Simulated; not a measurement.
**What O interstitial (started 1.62 Å from the nearest host atom), symmetric start does to IrO2**

Start from a 24-atom supercell of IrO₂ in the rutile structure (space group P4_2/mnm, No. 136; a = 4.472 Å, c = 3.154 Å) at its relaxed geometry.

It is then changed as follows: a neutral O interstitial (started 1.62 Å from the nearest host atom), symmetric start, atoms relaxed at fixed cell.

Level of theory: PBEsol, PAW, cutoff 420 eV, no spin-orbit coupling. k-mesh 8×8×8 (Γ-centred); smearing 0.05 eV (Fermi–Dirac).

The pressure goes from zero to 5.7 GPa and the largest displacement of a host atom from its site in the perfect cell comes out as 0.18 Å. The added atom ends between 2 Ir at 2.21 Å (linear), but its nearest neighbours are two host O atoms, which stay closer than the Ir.

In so small a cell the defect repeats every few ångströms: this is an ordered compound, not a dilute defect. The defect started on the symmetric site and kept its symmetry, so it may sit on a saddle. No Hubbard U is applied, and correlation can decide whether such a compound is a metal. All final runs are without spin polarisation. The defect cell is not spin-polarised.
